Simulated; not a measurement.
CsPbCl3 under load (the cubic perovskite with untilted octahedra, strained to space group Cmmm), PBEsol with spin-orbit coupling, rigid bands run with an electronic-structure code. Condition of this run: uniaxial stress along [110] of -2 GPa (compression positive) (the target of the relaxation). Band gap 0.73 eV, N_c = 1.91e18 cm⁻³ and N_v = 1.62e18 cm⁻³ at 300 K, conductivity masses along x (a = (5.72, 0.47, 0.00) Å; b = (0.47, 5.72, 0.00) Å; c = (0.00, 0.00, 5.60) Å) of 0.188 mₑ (electrons) and 0.181 mₑ (holes). Take k_BT = 0.02585 eV.

**Question.** Find the intrinsic carrier density and the intrinsic Fermi level.

**Answer.** n_i = √(N_c N_v) exp(−E_g/2k_BT) = 1.76e18 × exp(−14.12) = 1.3e12 cm⁻³. The level lies (k_BT/2) ln(N_v/N_c) = -2 meV from mid-gap (positive towards the conduction band). Each 0.1 eV added to the gap lowers n_i by a factor of 6.9.

**Question.** What thermal injection velocity √(2k_BT/πm) limits a ballistic channel along the direction named?

**Answer.** 1.24e7 cm/s for electrons and 1.26e7 cm/s for holes, a ratio of √(m_h/m_e) = 0.981, for dilute carriers.

**Question.** A film of it is 5 nm thick, with its normal along the direction named. Estimate the confinement energies in an infinite well.

**Answer.** ħ²π²/(2m t²) = 0.376 eV·nm²/(m/mₑ × t²) gives 80.0 meV for electrons and 83.1 meV for holes, so the gap would widen to about 0.89 eV. Finite barriers and nonparabolic bands lower this, and with several valleys or bands the heaviest mass along the normal sets the lowest level, not this average.

Rigid bands with the computed gap; masses take one relaxation time for all states. PBEsol with spin-orbit coupling puts the gap of this wide-gap halide far too low, so the real intrinsic density is lower by many orders of magnitude, and the computed masses are likely too light.
